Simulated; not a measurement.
In a free zigzag chain of Pt atoms, spin-degenerate bands cross the Fermi level 2 times between Γ and the zone edge.

Method: PBE (plane waves to 420 eV, PAW). Mesh 1×1×74. Collinear spin, started with parallel moments, which vanish. Periodic along z alone, with about 11 Å of vacuum beside it. A hypothetical model. Symmetry and one short period hold its shape; lower forms weren't sought. Pairing along the axis, which can open a gap, is among the distortions not tried. Spin–orbit coupling is left out. The two bands cross each other almost at the Fermi level, and this coupling, strong in Pt, can open a gap there.

### Question
What are the conductance and the two-terminal resistance of a perfect, endless piece, by these bands without spin–orbit coupling?

### Answer
Each crossing on the half of the zone with k > 0 has a partner at −k, so it gives one mode in each direction. Counting spin there are 4 modes, each carrying e²/h = 38.74 μS. G = 4 × 38.74 = 155.0 μS and R = 1/G = 6.45 kΩ, whatever the length. Scattering by phonons, roughness and contacts can only raise R.
